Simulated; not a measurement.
A user runs the unnamed code on a (100) slab of Hf (cut from a parent of space group no. 194; 4 atoms in the cell) and asks whether the run is sound. The aim is a self-consistent single point with DFT, PBE, plane waves, PAW files.

Input:

Unnamed-code input:
```yaml
crystal:
  lattice:
    - [3.192380, 0.000000, 0.000000]
    - [0.000000, 5.045040, 0.000000]
    - [0.000000, 0.000000, 15.686200]
  atoms:
    - { symbol: Hf, position: [0.502850, 0.248002, 0.381819] }
    - { symbol: Hf, position: [0.006146, 0.753874, 0.442954] }
    - { symbol: Hf, position: [-0.001053, 0.249347, 0.558402] }
    - { symbol: Hf, position: [0.492058, 0.748777, 0.616831] }
basis:
  ecutwfc: 60
kpoints:
  mp_grid: { grid: [8, 5, 1] }
hamiltonian:
  xc: pbe
  pseudopotentials: { paw: { folder: ./paw }, kind: paw }
scf:
  occupations: { method: cold, width: 0.136 eV }
output:
  forces: true
  eigenvalues: true
  stress: true
```

Output, abridged:

```
WARN basis.ecutwfc = 60 eV is below the records' recommended cutoff, and the density's cutoff is lower with it unless basis.ecutrho_ratio is high enough to …
Pseudopotentials: kind: paw
Pseudopotential: Hf, paw, valence charge 26
Crystal: 4 atoms, lattice volume = 252.637 Å³
Basis set: ecut = 60 eV, 253 PW (Γ), exchange–correlation on 18×30×80 points (8 copies of the dense FFT grid, shifted against one another)
Bands: 63, of which v1, the nominal top of the filled ones, is band 52 counted from 1 (51 counted from 0)
Symmetry: 1 space group operations
Space group: P1 (ITA 1), of the structure as read, at distance tolerance 6.3e-5 Å
k-points: 21 of 40 (time reversal used)
Initial density: superposition of atomic densities (neutral atoms: chi_scale 0, normalization atom)
Initial wavefunctions: pseudopotential atomic-orbital guess
Eigensolver: davidson
Functional: x = pbe(κ = 0.804, μ = 0.2195149727645171), c = pbe(β = 0.06672455060314922)
SCF iter   1: F=—  HF=-61352.550516 eV  |F-HF|=—  |Δ(HF+E_count)|=         —  Δρ=1.96e0  dr2=8.26e3  ethr=3.10e-3  ⟨swp⟩=6.6  Hψ=6047  notcnv=0
all-band conjugate gradients solve this SCF's bands
preconditioner: auto → LDOS
SCF iter   2: F=—  HF=-56879.783496 eV  |F-HF|=—  |Δ(HF+E_count)|=    4.47e3  S|Δr|=    0.00e0  Δρ=5.38e-1  dr2=3.99e3  ethr=3.10e-3  ⟨swp⟩=18.1  Hψ=12048  notcnv=0  defer=44
   [... lines left out ...]
SCF iter  13: F=—  HF=-56119.969521 eV  |F-HF|=—  |Δ(HF+E_count)|=   5.87e-1  S|Δr|=    0.00e0  Δρ=5.83e-5  dr2=1.48e-5  ethr=7.55e-8  ⟨swp⟩=6.2  Hψ=3320  notcnv=0  defer=59
SCF iter  14: F=—  HF=-56119.969518 eV  |F-HF|=—  |Δ(HF+E_count)|=   3.48e-6  S|Δr|=    0.00e0  Δρ=2.00e-5  dr2=2.05e-6  ethr=1.42e-8  ⟨swp⟩=3.8  Hψ=1856  notcnv=0  defer=58
SCF iter  15: F=-56119.969517 eV  HF=-56119.969517 eV  |F-HF|=6.15e-8  |Δ(HF+E_count)|=   4.57e-7  S|Δr|=    0.00e0  Δρ=3.63e-6  dr2=7.47e-8  ethr=9.62e-11  ⟨swp⟩=34.6  Hψ=13907  notcnv=0
SCF 1 converged in 15 iterations: F = -56119.969517 eV  dr2 = 7.47e-8
Stability not checked (fill_not_monotonic)
Free energy (F): -56119.969517 eV
Internal energy: -56119.980257 eV  (E = F + TS)
E sigma→0 (E₀):  -56119.973097 eV
Entropy (-TS):   0.010740 eV (2.685 meV/atom)
Fermi energy:    -25.489689 eV
--- Forces (eV/Å), atoms counted from 1 ---
  atom   1  Hf     1.30000060     5.95311575    -4.57888502
  atom   2  Hf     2.30999174    -8.08804079    13.81123759
  atom   3  Hf    -4.77801661     0.21517218   -24.43206770
  atom   4  Hf     1.16741200     1.91947072    15.20052512
--- Stress (GPa, compression-positive) ---
      -19.648549       0.602078      -6.621591
        0.602078    -262.833432      -1.481184
       -6.621591      -1.481184     -72.099459
  P = ⅓ Tr σ = -118.1938 GPa (-1181.938 kbar)
  The stress holds the Pulay correction. Without it, at fixed plane waves, as pw.x and ABINIT print it: P = -8443.7142 GPa
```

Task: Can these results be used? Check the input.

Result: The run is not sound. The fault is this: a cutoff meant in Ry typed as a bare number, read as eV. A bare number is read in the key's own unit, and eV, Ry (13.6 eV) and Ha (27.2 eV) lie far apart, so the setting ends up far from the one that was meant. To fix it, convert the value to the unit that the key expects. The run converged in 15 iterations without an error; against the sound input the free energy rises by 1690 eV/atom and the largest force goes from 0.599 to 24.90 eV/Å.

An input that runs soundly differs in these lines (not the only fix; some lines may just follow from the change or write a value another way):
```diff
-basis:
-  ecutwfc: 60
```

With that input, the run converged in 11 iterations: free energy E − TS (on the zero of these files) -62884.9466 eV; Fermi level (on the code's own zero) 4.17 eV; pressure averaged over the cell with its vacuum -2.33 GPa; largest force (vector length) 0.599 eV/Å (DFT, PBE, plane waves, PAW files).

On the sound input: the starting cell comes from a database of computed structures (which also holds hypothetical and non-ambient phases and stackings), without a prior relaxation at this level. The slab is cut from that crystal, and its faces are unrelaxed. Its atoms were displaced at random. Spin-orbit coupling is off.
